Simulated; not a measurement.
Consider the formation energy of Ga2Pt (Fm-3m) from the elements. Reaction: 2 Ga (Cmce) + Pt (fcc) → Ga2Pt (Fm-3m). A negative value means that the right-hand side lies lower. The value is per atom of the solid.

Ga2Pt (Fm-3m), 3 atoms in the cell; this is a cell whose start was taken from, or built on, an entry of a structure database, and that this text hasn't matched to a measured one, k-point mesh 14×14×14 on the run's own vectors.
```
CELL_PARAMETERS angstrom
      0.00000     3.00591     3.00591
      3.00591     0.00000     3.00591
      3.00591     3.00591     0.00000
ATOMIC_POSITIONS crystal
  Ga 0.75000 0.75000 0.75000
  Ga 0.25000 0.25000 0.25000
  Pt 0.00000 0.00000 0.00000
```

Ga (Cmce), 4 atoms in the cell, k-point mesh 16×16×14 on the run's own vectors. Conventional cell: a = 4.593 Å, b = 7.736 Å, c = 4.577 Å, α = β = γ = 90.00°.

Pt (fcc, Fm-3m), 1 atom in the cell, k-point mesh 26×26×26 on the run's own vectors. Conventional cell: a = b = c = 3.9720 Å, α = β = γ = 90.00°.

Computed with an electronic-structure code (plane waves, PAW), its PAW set soft_1, cutoff 420 eV, 500 eV for r2SCAN. The structures are at rest with PBE; other levels are single points on them. Neutral cells; Fermi-Dirac smearing of at most 0.10 eV in the solids, energies taken to zero width. The lattices are those relaxed with PBE, so at other levels the solids can be strained, which adds to the spread. A dispersion term (D3(BJ), or D4 for r2SCAN) was computed beside these levels and is taken off wherever the name lacks it. Space groups of crystals are read within 0.01 Å. Nuclei at rest; no vibrational terms. Spin-orbit coupling is left out.

Task: Give the value at the level PBE.

Result: -0.57 eV/atom, for 2 Ga (Cmce) + Pt (fcc) → Ga2Pt (Fm-3m).

Task: How does the value move with the functional?

Result: 
| Functional | value (eV/atom) | less PBE |
|---|---|---|
| r2SCAN | -0.63 | -0.06 |

The levels shown span 0.06 eV/atom, from r2SCAN (-0.63) to PBE (-0.57).

The program is a code for electronic structure.
